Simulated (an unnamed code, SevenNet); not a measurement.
For LiBeSb (P6₃mc, No. 186; start mp-9575), the machine-learned potential SevenNet-l3i5 (trained on PBE and PBE+U data) gives:

- lattice parameter a: 4.170 Å
- lattice parameter c: 6.784 Å

Task: What does PBEsol in the unnamed code (PAW) give for the same quantities?

Result: 
- lattice constant a: 4.130 Å (drops by 1.0 %)
- lattice parameter c: 6.693 Å (decreases by 1.3 %)

Changes are worked out from the printed values.

Unless a cell is named, each level is at its own relaxed cell (SevenNet-l3i5 17.03, PBEsol 16.48 Å³/atom).

Caveats: the relaxation could not lower the start's symmetry, so the cell can be a saddle point above a distorted one (SevenNet-l3i5, PBEsol). The unnamed code's density-functional and Hartree–Fock values are scalar-relativistic unless marked +SOC, with PAW data made under PBE.

A start named mp-… is a Materials Project structure, which can be a computed phase never made.

The unnamed code is a program for electronic structure.
